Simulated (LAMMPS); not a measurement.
Simulation of SiO2 (quartz), 1080 atoms, at 1440 K and 2 GPa, heated as the crystal.

All values are model results, not measurements: classical MD, pair style vashishta, file SiO.1994.vashishta; code LAMMPS.

| Item | Result |
|---|---|
| state found | solid that has left the starting structure; no diffusion seen in 30 ps |
| density | 2.458 ± 0.001 g/cm³ |
| volume per atom | 13.530 ± 0.006 Å³ |
| enthalpy per atom | -7.0950 ± 0.0008 eV |
| first peak of g(r), O-Si | 1.61 Å, height 15.4 |
| coordination number of O by Si | 2.00 (counted to 2.38 Å) |
| coordination number of Si by O | 4.00 (counted to 2.38 Å) |
| most common O-Si-O angle | in the 3° bin centred on 109.5° (mean of all 109°) |
| most common Si-O-Si angle | in the 3° bin centred on 151.5° (mean of all 151°) |
| mean frequency of the velocity spectrum | 18.9 THz |
| cost | about 7 core-minutes (a rough figure) |

Potential: file SiO.1994.vashishta of the LAMMPS distribution; its header cites Nakano, Kalia, and Vashishta, J. Non-Crystal. Solids, v. 171, p. 157 (1994).

Caution: in nature this polymorph isn't the stable one over the whole range of temperature at this pressure. This run started from α-quartz and left its atomic sites, by 0.40 Å for O and 0.17 Å for Si on average, while each Si kept four O neighbours. A short run can still miss slower changes to other polymorphs.

States go by the mean squared displacement: a species diffuses where it passes 1.5 Å², still rises and gives D over 1e-6 cm²/s; a crystal has left its structure where the atoms of at least one species lie 0.35 Å off their sites on average or a cubic box changes its shape by 3 %.

The ± values are statistical; the model's systematic error is not in them.

```csv
r (Å),"g(r), O-Si"
1.420,0.000
1.460,0.126
1.500,2.07
1.540,8.50
1.580,15.4
1.620,15.2
1.660,10.3
1.700,5.83
1.740,2.39
1.780,1.07
1.820,0.361
1.860,0.156
1.900,0.060
1.940,0.014
1.980,0.008
2.020,0.002
2.060,0.000
2.100,0.000
2.140,0.000
2.180,0.000
2.220,0.000
2.260,0.000
2.300,0.000
2.340,0.000
2.380,0.000
2.420,0.000
2.460,0.000
2.500,0.000
2.540,0.000
2.580,0.000
2.620,0.000
2.660,0.000
2.700,0.000
2.740,0.000
2.780,0.001
2.820,0.000
2.860,0.001
2.900,0.002
2.940,0.002
2.980,0.002
3.020,0.007
3.060,0.011
3.100,0.016
3.140,0.023
3.180,0.049
3.220,0.071
3.260,0.097
3.300,0.169
3.340,0.253
3.380,0.300
3.420,0.392
3.460,0.560
3.500,0.700
3.540,0.834
3.580,1.07
3.620,1.24
3.660,1.38
3.700,1.57
3.740,1.69
3.780,1.76
3.820,1.86
3.860,1.92
3.900,1.93
3.940,2.02
3.980,2.09
4.020,2.25
4.060,2.40
4.100,2.55
4.140,2.55
4.180,2.55
4.220,2.49
4.260,2.25
4.300,2.10
4.340,1.79
4.380,1.59
4.420,1.41
4.460,1.31
4.500,1.21
4.540,1.12
4.580,1.06
4.620,1.01
4.660,0.931
4.700,0.923
4.740,0.871
4.780,0.847
4.820,0.795
4.860,0.800
4.900,0.785
4.940,0.712
4.980,0.702
5.020,0.659
5.060,0.621
5.100,0.554
5.140,0.487
5.180,0.453
5.220,0.397
5.260,0.365
5.300,0.325
5.340,0.310
5.380,0.305
5.420,0.310
```
